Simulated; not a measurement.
The reference is PbI2 in the CdI2 type structure (space group P-3m1, No. 164; a = 4.440 Å, c = 6.742 Å; layered).

One thing is altered: a fraction x = 0.5 of the Pb sites is given to Si, ordered in a cell of 6 atoms (starting symmetry P-3m1) and fully relaxed.

The other end (x = 1) is SiI₂ in the CdI2 type structure (space group P-3m1, No. 164; a hypothetical phase, not in the database extracts checked): 30.70 Å³/atom, gap 1.25 eV; this end may not be an ambient phase.

Levels (PAW, earlier PAW set): PBEsol-D3(BJ) (420 eV, no spin-orbit coupling); PBEsol+SOC (420 eV, noncollinear with spin-orbit coupling).

The geometry is relaxed with PBEsol-D3(BJ).

- PBEsol-D3(BJ) band gap: 1.34 eV
- PBEsol-D3(BJ) gap character: direct at Γ
- PBEsol-D3(BJ) valence-band top at Γ: 0.00, -1.12, -1.12 eV
- PBEsol-D3(BJ) electron mass: 1.3 mₑ along c, 0.21 mₑ across (at Γ)

### Question
Predict the band gap, gap character, valence-band top at Γ and electron mass from PBEsol+SOC.

### Answer
The band gap drops by 0.175 eV to 1.16 eV; the gap character (in this cell's own zone, which can be folded) is still direct at Γ; the valence-band top at Γ (three highest Kramers pairs, from the VBM) goes from 0.00, -1.12, -1.12 eV to 0.00, -0.87, -1.10 eV; the electron mass becomes 0.96 mₑ along c, 0.18 mₑ across (at Γ) (PBEsol-D3(BJ): 1.3 mₑ along c, 0.21 mₑ across (at Γ)).

Single points use the geometry relaxed with PBEsol-D3(BJ). The spin-orbit shifts are approximate. Each cell is one ordered arrangement of few atoms, which overstates ordering effects compared with a random alloy. With I and Pb present, leaving out spin-orbit coupling can change the band edges. Masses are band curvatures over ±0.01 Å⁻¹ around the edge. Stability against distortions was not tested. The D3 term's C6 switches between coordination references near this geometry, which can add small steps to energies.
